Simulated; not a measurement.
Band offsets of GaAs less AlAs at a (001) junction, both in the zinc blende type on the lattice of AlAs strained by +2 %, plain interfaces, from a 6/6 superlattice relaxed at PBE. Every level ran on that geometry; hybrids on coarser meshes.

Values marked by level come from PBE (plane waves to 420 eV, PAW); HSE06 (plane waves to 420 eV, PAW); HSE06 with spin-orbit coupling (plane waves to 420 eV, PAW). Geometries and values that name no level are of the first. Values not marked SOC have no spin–orbit coupling; PBE gaps are too small against experiment. Its k-point mesh 8×8×1, Fermi–Dirac width 0.01 eV. HSE06 ran on meshes of its own (5×5×4, 4×4×1, 4×4×3); its edges and gaps are taken over the mesh and over extra points off it, mostly where PBE has its edges.

| level | valence offset (eV) | conduction offset (eV) | alignment |
|---|---|---|---|
| HSE06 | +0.49 | -0.71 | type I |
| HSE06+SOC | +0.51 | -0.70 | type I |

Task: Why is there no PBE row?

Result: PBE closes the gap, or all but closes it, in a layer or in the superlattice, so band counts don't tell its edges and its line-up can't be trusted.
